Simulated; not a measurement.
## Cu2ZnSnS4: energy against volume

Cu2ZnSnS4 (I-4, 18.809 Å³/atom and stress up to 0.01 GPa in the relaxed cell, c along z) under hydrostatic pressure, with the cell free. LDA in a plane-wave DFT program (PAW, default set), 420 eV, 9×9×9 Γ-centred mesh, Fermi-Dirac smearing 0.05 eV; ions are relaxed, or left where forces stay under 0.02 eV/Å, within the symmetry of each cell. Against the start cell, which lies near the measured one, the relaxed cell differs by -6.1 % in volume and -1.9 % in c; the values below rest on it.

Here V stands for volume and E for E less E0.

```
volume (Å³/atom)  E less E0 (meV/atom)  pressure (GPa)
----------------  --------------------  --------------
19.2618                           2.88           -1.99
19.0251                           0.68           -0.99
18.8087                           0.00            0.00
18.6224                           0.51            0.90
18.3887                           2.68            2.10
17.9666                          11.29            4.50
17.2993                              ?               ?
```

Problem. Fit E against V with the third-order Birch-Murnaghan form, a cubic in V^(-2/3), and predict the withheld value at V = 17.2993.

Solution. With u = V^(-2/3) - 0.1421, the rows have u = -0.0029333, -0.0017814, -0.0007071, 0.0002343, 0.0014377, 0.0036771. Least squares gives E = 0.288 + 818.2·u + 585144·u² + 1650058·u³. Residuals (row less fit): -0.001, 0.002, -0.001, -0.002, 0.001, 0.000; standard error 0.002 (degrees of freedom: 2). Its minimum lies at u = -0.0007012, so V0 = (0.1413988)^(-3/2) = 18.81. There d²E/du² = 1163000 and d³E/du³ = 9900000, so B0 = (4/9) × 18.81^(-7/3) × 1163000 × 0.160218 = 88.1 GPa (the last factor turns the table's units into GPa), and B0' = 4 + (2/3) × 0.1413988 × (9900000)/1163000 = 4.8. B0' rests on the cubic coefficient alone and has a standard error of 0.1 from these residuals. At the withheld row, u = 0.0074022, so E = 0.288 + 818.2 × 0.0074022 + 585144 × 0.0074022² + 1650058 × 0.0074022³ = 39.075 meV/atom. The calculation gives 39.07 meV/atom, 0.005 meV/atom below the prediction (0.0 % of the range of E in the table). The row lies outside the fitted rows, so this is an extrapolation. The scatter of the fitted rows lies at the last printed digit.

The start is a measured cell from the literature; how it stands against other phases or cation orders wasn't checked. Other structures, which can take over under pressure, weren't tried. The same form fitted to the pressure column gives B0' = 4.7; series where the two differ by over 0.4 aren't shown. Rows are the converged runs of the series near zero and its far end, less any whose ions stayed unrelaxed beside relaxed ones; series whose fitted rows scatter by over a few per cent of the range, as at a crossing or softening among them, aren't shown in this form.
